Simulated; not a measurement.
Cells marked so need not be the phases stable at ambient conditions, and some may be hypothetical.

 Where the default PAW files enter, the runs use the earlier of the program's two default sets.

The gap is the functional's own, uncorrected, and κ follows it; spin-orbit coupling is left out. Mid-gap values are interpolated between the computed energies.

A. Ga$_{2}$HgTe$_{4}$ (I-4, not sure to be the ambient phase, 7 atoms a cell, 32.8 Å³ an atom), along the normal of (001)
B. Cs₂PtBr₆ (Fm-3m, not sure to be the ambient phase, 9 atoms a cell, 35.1 Å³ an atom), along the normal of (111)
C. SrCuTeF (P4/nmm, not sure to be the ambient phase, 8 atoms a cell, 21.1 Å³ an atom), along the normal of (100)
D. Ba2H3I (P-3m1, not sure to be the ambient phase, 6 atoms a cell, 22.9 Å³ an atom), along the normal of (100)

Problem. Rank these by mid-gap decay constant of the slowest evanescent state (highest first), as r2SCAN gives it.

Solution. B (0.29 1/Å), D (0.21 1/Å), C (0.15 1/Å), A (0.12 1/Å)
